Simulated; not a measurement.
## Si on monolayer 1H WS2, one in a 3x3 cell, started at the site 'hollow S-S-S'

Host crystal: monolayer 1H WS2, with a band gap (PBE, scalar-relativistic without spin-orbit coupling).

Calculation: PBE (plane waves to 420 eV, PAW).

Slab: 28 atoms; k 2x2x1, smearing 0.01 eV, dipole-corrected; 1 atoms held, the rest relaxed; held to the part of the start's symmetry that mesh and held atoms allow; spin-polarised, ending with about 2.0 μB a cell; orders that need a larger cell were not tried, no spin-orbit, no U, no dispersion correction. At the end it is bonded to S. In PBE it is, or lies within 0.03 eV of, the lowest of the starts that converged.

```json
{
 "adsorption_energy_against_an_atom_of_silicon": "3.42 eV",
 "change_of_the_step_from_the_bottom_to_the_top_vacuum_level_against_the_clean_slab": "0.027 eV",
 "energy_released_by_relaxation": "1.61 eV",
 "height of the binding atom over the mean of the host atoms within 0.3 Å of the top one": "2.216 Å",
 "magnetic_moment_of_the_cell": "2.00 μB",
 "nearest_host_atoms_of_the_binding_atom": "S at 2.22 Å, S at 3.88 Å, S at 3.88 Å",
 "largest_move_of_a_host_atom": "0.03 Å",
 "note": "in the relaxation the adsorbate left its starting site by 1.8 Å",
 "cost": "roughly 17 core-minutes"
}
```

A negative adsorption energy means that the adsorbate is more stable on the surface than in its reference.
